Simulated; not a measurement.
Run on the (001) slab of Sr (cut from a parent of space group no. 225; 2 atoms in the cell): relaxation of the atoms.

Computed with PBE, PAW files (plane waves).

The change in words: atoms moved at random; relax: default → atoms; relax.f_tol: default → 0.03 eV/Å. Reference geometry:
```
CELL_PARAMETERS angstrom
      4.36696     0.00000     0.00000
     -4.36696     4.36696     0.00000
      0.00000     0.00000    15.03360
ATOMIC_POSITIONS crystal
  Sr 0.00000 0.00000 0.60089
  Sr 0.00000 0.50000 0.39911
```

Reference input (self-consistent single point, DFT, PBE, plane waves, PAW files): kpoints.mp_grid.grid = 7 7 1; hamiltonian.xc = pbe; hamiltonian.pseudopotentials = {kind: paw} (the program's default PAW files); scf.occupations.method = methfessel_paxton; scf.occupations.width = 0.05 eV. This run's input differs from it in these lines:

Input:
```diff
@@ -7,4 +7,4 @@
   atoms:
-    - { symbol: Sr, position: [0.00000000, 0.00000000, 0.60089400] }
-    - { symbol: Sr, position: [1.00000000, 0.50000000, 0.39910600] }
+    - { symbol: Sr, position: [0.01124200, 0.00536400, 0.60193900] }
+    - { symbol: Sr, position: [0.98875800, 0.49463600, 0.39806100] }
 kpoints:
@@ -16,2 +16,4 @@
   occupations: { method: methfessel_paxton, width: 0.05 }
+relax:
+  f_tol: 0.03
 output:
```

Log, with long lists cut:

```
   [... SCF lines of the steps left out ...]
relax step   1: F+E_penalty+E_count = -7087.65226589 eV  Δ(F+E_penalty+E_count) = +0.000e0 eV  max|allowed force component| = 2.634e-1 eV/Å  Δτ_max = 0.0000 Å  (6 SCF iters, dr2 threshold 2.25e-5 eV, accepted)
relax step   2: F+E_penalty+E_count = -7087.67905329 eV  Δ(F+E_penalty+E_count) = -2.679e-2 eV  max|allowed force component| = 1.426e-1 eV/Å  Δτ_max = 0.0646 Å  (6 SCF iters, dr2 threshold 4.34e-6 eV, accepted)
relax step   3: F+E_penalty+E_count = -7087.68831727 eV  Δ(F+E_penalty+E_count) = -9.264e-3 eV  max|allowed force component| = 3.082e-2 eV/Å  Δτ_max = 0.0791 Å  (6 SCF iters, dr2 threshold 1.27e-6 eV, accepted)
relax step   4: F+E_penalty+E_count = -7087.68872241 eV  Δ(F+E_penalty+E_count) = -4.051e-4 eV  max|allowed force component| = 2.092e-3 eV/Å  Δτ_max = 0.0141 Å  (5 SCF iters, accepted)
Stability not checked (fill_not_monotonic)
Free energy (F): -7087.688722 eV
Internal energy: -7087.689068 eV  (E = F + TS)
E sigma→0 (E₀):  -7087.688809 eV
Entropy (-TS):   0.000345 eV (0.173 meV/atom)
Fermi energy:    0.609040 eV
--- Forces (eV/Å), atoms counted from 1 ---
  atom   1  Sr    -0.00048346    -0.00044102    -0.00209205
  atom   2  Sr     0.00048346     0.00044102     0.00209205
--- Stress (GPa, compression-positive) ---
       -0.416888       0.000000      -0.000727
        0.000000      -0.416888      -0.000663
       -0.000727      -0.000663       0.006477
  P = ⅓ Tr σ = -0.2758 GPa (-2.758 kbar)
   [... lines left out ...]
--- Relaxed structure (4 steps of the walk, 4 accepted, 0 SCFs on fresh bases) ---
  F+E_penalty+E_count = -7087.68872241 eV   max|allowed force component| = 2.092e-3 eV/Å
  atoms:
    - { symbol: Sr, position: [0.00015475438999250373, 7.382497483476742e-5, 0.593636042922882] }
    - { symbol: Sr, position: [0.9998452456100075, 0.4999261750251653, 0.40636395707711814] }
```

The run converged. 

Summary of the result:
Free energy E − TS (on the zero of these files): -7087.6887 eV
Gap on the k-point mesh: 0.20 eV (two atomic layers on a 7 × 7 × 1 mesh, which can miss band crossings between its points; bulk Sr is a metal)
Pressure averaged over the cell with its vacuum: -0.28 GPa
Largest force (vector length): 0.002 eV/Å
Relaxation steps: 4

The starting cell comes from a database of computed structures (which also holds hypothetical and non-ambient phases and stackings), without a prior relaxation at this level. The slab is cut from that crystal, and its faces start unrelaxed. Its lattice was rescaled in the plane by a random factor within 2.5 % of one. For this run, on top of that: atoms moved at random.
